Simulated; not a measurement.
A bare Al wire along [110], 9 atoms a period, stretched and compressed along its axis from its relaxed period of 2.681 Å, atoms relaxed at each length.

Calculation: PBE (plane waves to 420 eV, PAW). Mesh 1×1×22. No spin polarisation. Periodic along z alone, with about 11 Å of vacuum beside it. An idealised model, cut from the bulk lattice. It keeps the symmetry and period of its start, so it need not be a minimum against all distortions. Buckling under compression is shut out by symmetry and the short period. Energies are free energies at a Fermi–Dirac width of 0.05 eV, from the unstrained cell.

| strain (%) | energy (meV a period) | axial force (nN) |
|---|---|---|
| -3.0 | +91 | -4.14 |
| -1.5 | ___ | ___ |
| 0.0 | 0 | -0.02 |
| +1.5 | +18 | +1.44 |
| +3.0 | ___ | ___ |
| +6.0 | +280 | +4.96 |

Problem. Fill in the missing entries.

Solution. 
- +3.0, energy (meV a period): +73
- +3.0, axial force (nN): +2.94
- -1.5, energy (meV a period): +19
- -1.5, axial force (nN): -1.67
